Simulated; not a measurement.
The reference is PbO (space group P4/nmm, No. 129; a = 3.9696 Å, c = 4.7054 Å). Axes: x, y, z lie along a, b, c of the conventional cell.

Computed with PBEsol-D3(BJ) (plane waves to 420 eV, PAW, scalar-relativistic without spin-orbit coupling).

One thing is altered: the cell is scaled by 1.0300 in all directions; the atoms relax in the strained cell.

Question: Predict the stress tensor and what it implies for the stiffness.

Answer: Stress of the strained cell less that of the base (GPa, compression positive):
```
  -4.40    0.00    0.00
   0.00   -4.40    0.00
   0.00    0.00   -1.71
```

Then B = −ΔP/(ΔV/V₀) with ΔV/V₀ = 0.0927 gives secant stiffness values (nonlinear terms included at this strain): B (at held cell shape, above the free-shape value) ≈ 38 GPa.

As a check, the harmonic strain energy −½ V₀ Δσ:ε is 18 meV/atom; the computed energy rise is 21 meV/atom.

Stability against distortions was not tested.

The program is a code for electronic structure.
